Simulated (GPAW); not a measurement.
Worked example: self-consistent single point of Rb2PtCl6 (Fm-3m, 9 atoms in the cell) in GPAW.

Level of theory: PBEsol, LCAO dzp, GPAW PAW datasets PBEsol (made by gpaw-setup) in GPAW 25.7.0.

The change in words: lattice scaled by 0.97; h: 0.18 Å → 0.232 Å. Reference geometry:
```xyz
9
Lattice="0.0000 4.9420 4.9420 4.9420 0.0000 4.9420 4.9420 4.9420 0.0000" Properties=species:S:1:pos:R:3 pbc="T T T"
Pt     0.0000     0.0000     0.0000
Rb     2.4710     2.4710     2.4710
Rb     7.4130     7.4130     7.4130
Cl     2.3227     4.9420     4.9420
Cl     4.9420     2.3227     4.9420
Cl     7.5613     4.9420     4.9420
Cl     4.9420     7.5613     4.9420
Cl     4.9420     4.9420     2.3227
Cl     4.9420     4.9420     7.5613
```

Reference input (self-consistent single point, DFT PBEsol, LCAO dzp, GPAW PAW datasets PBEsol (made by gpaw-setup)): mode = lcao; h = 0.18 Å; basis = dzp; xc = PBEsol; kpts = 2 2 2; mesh shift (steps) = 0 0 0; occupations.name = methfessel-paxton; occupations.width = 0.05 eV; occupations.order = 0; convergence.density = 1e-05 e/electron; symmetry.symmorphic = false; symmetry.tolerance = 0.0005. This run's input differs from it in these lines:

```diff
@@ -4,14 +4,14 @@
 atoms = Atoms(['Pt', 'Rb', 'Rb', 'Cl', 'Cl', 'Cl', 'Cl', 'Cl', 'Cl'],
-              cell=[[0.000000, 4.942000, 4.942000],
-                    [4.942000, 0.000000, 4.942000],
-                    [4.942000, 4.942000, 0.000000]],
+              cell=[[0.000000, 4.793740, 4.793740],
+                    [4.793740, 0.000000, 4.793740],
+                    [4.793740, 4.793740, 0.000000]],
               positions=[[0.000000, 0.000000, 0.000000],
-                         [2.471000, 2.471000, 2.471000],
-                         [7.413000, 7.413000, 7.413000],
-                         [2.322740, 4.942000, 4.942000],
-                         [4.942000, 2.322740, 4.942000],
-                         [7.561260, 4.942000, 4.942000],
-                         [4.942000, 7.561260, 4.942000],
-                         [4.942000, 4.942000, 2.322740],
-                         [4.942000, 4.942000, 7.561260]],
+                         [2.396870, 2.396870, 2.396870],
+                         [7.190610, 7.190610, 7.190610],
+                         [2.253058, 4.793740, 4.793740],
+                         [4.793740, 2.253058, 4.793740],
+                         [7.334422, 4.793740, 4.793740],
+                         [4.793740, 7.334422, 4.793740],
+                         [4.793740, 4.793740, 2.253058],
+                         [4.793740, 4.793740, 7.334422]],
               pbc=True)
@@ -19,3 +19,3 @@
 calc = GPAW(mode='lcao',
-            h=0.18,
+            h=0.232,
             basis='dzp',
```

The program printed (abridged):

```
     iter     time        total  log10-change:
                         energy   eigst   dens
iter:   1 --:--:--   -29.935586        c
iter:   2 --:--:--   -28.963904        c -1.36
iter:   3 --:--:--   -27.351253        c -1.40
iter:   4 --:--:--   -26.899722        c -1.50
iter:   5 --:--:--   -26.891035        c -2.02
iter:   6 --:--:--   -26.861781c       c -2.13
iter:   7 --:--:--   -26.857867c       c -2.66
iter:   8 --:--:--   -26.855686c       c -2.75
iter:   9 --:--:--   -26.855675c       c -3.44
iter:  10 --:--:--   -26.855673c       c -3.46
iter:  11 --:--:--   -26.855674c       c -3.58
iter:  12 --:--:--   -26.855662c       c -3.61
iter:  13 --:--:--   -26.855661c       c -4.62
iter:  14 --:--:--   -26.855661c       c -4.76
iter:  15 --:--:--   -26.855660c       c -4.79
iter:  16 --:--:--   -26.855660c       c -5.03c
Converged after 16 iterations.

Dipole moment: (-1.924807, -1.924807, -1.924807) |e|*Ang

Energy contributions relative to reference atoms: (reference = -737558.079576)

Kinetic:        +62.902264
Potential:      -57.760562
External:        +0.000000
XC:             -36.063212
Entropy (-ST):   -0.000000
Local:           +4.065849
SIC:             +0.000000
--------------------------
Free energy:    -26.855660
Extrapolated:   -26.855660

Showing only first 2 kpts
 Kpt  Band  Eigenvalues  Occupancy
  0    36      2.28327    2.00000
  0    37      2.28438    2.00000
  0    38      5.64004    0.00000
  0    39      5.64004    0.00000

  1    36      2.46714    2.00000
  1    37      2.46751    2.00000
  1    38      4.44370    0.00000
  1    39      5.63102    0.00000

Fermi level: 4.09638

Gap: 1.976 eV
Transition (v -> c):
   [... lines left out ...]
No difference between direct/indirect transitions
Energy (eV): -26.85566

Forces in eV/Ang:
  0 Pt    0.00000   -0.00000    0.00000
  1 Rb   -0.00000    0.00000   -0.00000
  2 Rb   -0.00000    0.00000    0.00000
  3 Cl    1.60691    0.00000    0.00000
  4 Cl   -0.00000    1.60691    0.00000
  5 Cl   -1.60691   -0.00000   -0.00000
  6 Cl   -0.00000   -1.60691    0.00000
  7 Cl    0.00000    0.00000    1.60691
  8 Cl   -0.00000    0.00000   -1.60691
```

The run converged in 16 iterations. Against the reference run the free energy goes up by 281 meV/atom, the largest force goes from 0.246 to 1.607 eV/Å and the gap on the mesh goes from 1.760 to 1.976 eV. The lattice and the real-space grid changed together, so these differences mix compression with the error of the coarser grid. The energy rise in particular can't be read as the cost of compression.

The starting cell comes from a database of published, mostly measured structures (it also holds non-ambient and calculated ones), without a prior relaxation at this level. For this run, on top of that: lattice scaled by 0.97. Spin-orbit coupling is off. Values carry the incompleteness of an atom-centred basis. Forces in this geometry exceed 1 eV/Å.

Cost on one core of a shared machine: roughly 80 s.
